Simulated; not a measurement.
Surface: C(111) 1x1 surface, 12 top atoms, 3 bilayers, bottom bilayer H-capped and fixed, every top atom capped by H; cell 7.5 x 8.7 Å; two neighbouring H replaced by OH; about 5 Å thick over the host's atoms, 36 atoms held. Calculation: PBE-D3(BJ) (plane waves to 420 eV, PAW). Sampling: 2x1x1 k points. The slab states were run without spin polarisation. Slab thickness, cell and mesh are as stated and are not converged limits. All energies are electronic energies at 0 K, without vibrations. Each state was relaxed from one prepared geometry.

One B2H6 a cell is brought to C(111):H with two OH. Relaxed result near the molecule:

```csv
atom,x (Å),y (Å),z (Å)
H(30),1.252,6.537,7.812
H(45),2.520,8.705,7.812
H(61),3.784,6.539,7.810
H(76),5.027,8.704,7.815
O(94),2.583,4.437,8.174
H(95),2.062,3.670,8.504
B(a0),3.067,5.663,10.965
B(a1),2.443,7.208,10.459
H(a2),2.819,6.776,11.644
H(a3),2.649,6.092,9.787
H(a4),2.314,4.814,11.345
H(a5),4.249,5.484,10.931
H(a6),1.264,7.421,10.483
H(a7),3.211,8.050,10.091
```

What is the adsorption energy against the free B2H6 and the slab before, and how much of it is dispersion?

-0.30 eV (negative: bound); the D3 term gives -0.25 eV of it. Its closest contacts to the rest of the cell: H(a3)...O(94) 2.31 Å, H(a3)...H(61) 2.32 Å, H(a3)...H(30) 2.46 Å.
